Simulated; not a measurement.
CaSe, response to strain

Base system: CaSe in the rock salt structure (space group Fm-3m, No. 225).

```xyz
2
Lattice="0.0000 2.9790 2.9790 2.9790 0.0000 2.9790 2.9790 2.9790 0.0000" Properties=species:S:1:pos:R:3 pbc="T T T"
Ca     0.0000     0.0000     0.0000
Se     2.9790     2.9790     2.9790
```

Cartesian axes are those of the cell as printed.

Strains are applied to the cell and any free atomic positions relax; under biaxial strain the out-of-plane vector relaxes too.

Level of theory: PBE, PAW, 420 eV (scalar-relativistic without spin-orbit coupling).

| variant | out-of-plane strain | electron mass | band gap |
|---|---|---|---|
| base | – | 1.4 mₑ along k, 0.29 mₑ across (at X) | 2.08 eV |
| biaxial strain −2.50 %, plane normal [111], relaxed out of plane | +1.79 % | 1.4 mₑ along k, 0.28 mₑ across (at X) | 1.91 eV |
| biaxial strain −1.67 %, plane normal [111], relaxed out of plane | +1.20 % | 1.4 mₑ along k, 0.29 mₑ across (at X) | 1.97 eV |
| biaxial strain −1.25 %, plane normal [111], relaxed out of plane | +0.90 % | 1.4 mₑ along k, 0.29 mₑ across (at X) | 2.00 eV |
| biaxial strain −0.83 %, plane normal [111], relaxed out of plane | +0.60 % | 1.4 mₑ along k, 0.29 mₑ across (at X) | 2.03 eV |
| biaxial strain −0.42 %, plane normal [111], relaxed out of plane | +0.30 % | 1.4 mₑ along k, 0.29 mₑ across (at X) | 2.06 eV |
| biaxial strain +0.42 %, plane normal [111], relaxed out of plane | -0.30 % | 1.4 mₑ along k, 0.29 mₑ across (at X) | 2.07 eV |
| biaxial strain +1.25 %, plane normal [111], relaxed out of plane | -0.89 % | 1.4 mₑ along k, 0.30 mₑ across (at X) | 2.04 eV |
| biaxial strain +2.08 %, plane normal [111], relaxed out of plane | -1.49 % | 1.4 mₑ along k, 0.30 mₑ across (at X) | 2.01 eV |
| biaxial strain +2.50 %, plane normal [111], relaxed out of plane | -1.79 % | 1.4 mₑ along k, 0.30 mₑ across (at X) | 1.99 eV |

Masses are band curvatures over ±0.01 Å⁻¹ around the edge. Along k means along the line from Γ to the band edge. Whether these cells are dynamically stable was not tested.
